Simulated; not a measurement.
Stackings of GaN, each relaxed in full at PBE; most need not occur in nature. Hexagonality is the share of layers with hexagonal neighbours. Left out are stackings that lost their coordination or have a gap under 0.1 eV; one stacking stands for each hexagonality.

Values marked by level come from PBE (plane waves to 420 eV, PAW); HSE06 (plane waves to 420 eV, PAW). Geometries and values that name no level are of the first. Scalar-relativistic, without spin–orbit coupling; PBE gaps are too small against experiment. HSE06 ran on meshes of its own (6×6×6, 6×6×3, 6×6×2); its edges and gaps are taken over the mesh and over extra points off it, mostly where PBE has its edges.

```csv
"polytype (h, c layers)",hexagonality (%),PBE gap (eV)
3C (c),0,1.54
6H (hcchcc),33.30,1.59
12R (hcch),50.00,withheld
9R (hch),66.70,1.65
2H (hh),100.0,1.71
```

**Question.** Fit y = a + b x to the rows shown by least squares, with x the second column and y the third, and predict the withheld row.

**Answer.** The fit gives a = 1.537 and b = 0.00171, with a root-mean-square miss of 0.003 on the rows shown. At x = 50.00 it predicts 1.62; the run gives 1.62, a miss of 0.00.
